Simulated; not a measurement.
## A computed series for Cd: response to strain

The parent structure is Cd in the hcp (Mg type) structure (space group P6_3/mmc, No. 194; relaxed with 0.1 eV smearing).

```yaml
crystal:
  lattice:
    - [3.02943, 0.00000, 0.00000]
    - [-1.51472, 2.62357, 0.00000]
    - [0.00000, 0.00000, 5.75892]
  atoms:
    - { symbol: Cd, position: [0.33333, 0.66667, 0.75000] }
    - { symbol: Cd, position: [0.66667, 0.33333, 0.25000] }
```

Cartesian axes are those of the cell as printed.

Strains are applied to the cell and any free atomic positions relax; under biaxial strain the out-of-plane vector relaxes too.

All numbers come from PBE, PAW, 420 eV (no SOC).

Notes on the quantities. pressure: mean of the normal stresses, compression positive.

```json
[
 {"change": "base", "volume per atom": "22.89 Å³", "pressure": "0.0 GPa", "space group": "P6_3/mmc (No. 194)"},
 {"change": "biaxial strain +0.62 %, plane normal [001], relaxed out of plane", "volume per atom": "[?]", "pressure": "-0.3 GPa", "space group": "P6_3/mmc (No. 194)"},
 {"change": "biaxial strain +1.18 %, plane normal [001], relaxed out of plane", "volume per atom": "22.99 Å³", "pressure": "[?]", "space group": "P6_3/mmc (No. 194)"},
 {"change": "uniaxial strain ε_zz = +0.44 %", "volume per atom": "22.99 Å³", "pressure": "-0.1 GPa", "space group": "P6_3/mmc (No. 194)"},
 {"change": "tensor shear ε_xz = +0.73 %", "volume per atom": "22.88 Å³", "pressure": "0.0 GPa", "space group": "C2/c (No. 15)"}
]
```

Complete the table.


- biaxial strain +0.62 %, plane normal [001], relaxed out of plane, volume per atom: 22.94 Å³
- biaxial strain +1.18 %, plane normal [001], relaxed out of plane, pressure: -0.5 GPa

No phonon test of stability was made.
